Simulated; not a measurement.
Take Cu3N (space group Pm-3m, No. 221; a = 3.765 Å) as the base.

Calculations: PBEsol, PAW, 420 eV (without spin-orbit coupling).

For the base:

- Valley order = M along ⟨110⟩ 0.02 eV; Γ 1.10 eV; X along ⟨100⟩ 1.64 eV
- Pressure = 0.0 GPa

The change: an isotropic linear strain of +1.20 %; the atoms relax in the strained cell.

Q: How does this affect the energy relative to the base?

A: The energy increases by 6.9 meV/atom.

Q: Estimate the effect on the valley order.

A: The valley order (the lowest conduction-band minima on the path, energy above the VBM, named in the base's zone) changes from M along ⟨110⟩ 0.02 eV; Γ 1.10 eV; X along ⟨100⟩ 1.64 eV to M along ⟨110⟩ 0.14 eV; Γ 0.99 eV; X along ⟨100⟩ 1.54 eV.

Q: What does the calculation give for the pressure after the change?

A: The pressure goes from zero to -4.4 GPa.

The levels and masses belong to the bands next to the band gap. No phonon test of stability was made. All final runs are without spin polarisation. The base's gap of 0.02 eV, from the VBM to M, is smaller than the smearing width of 0.05 eV.
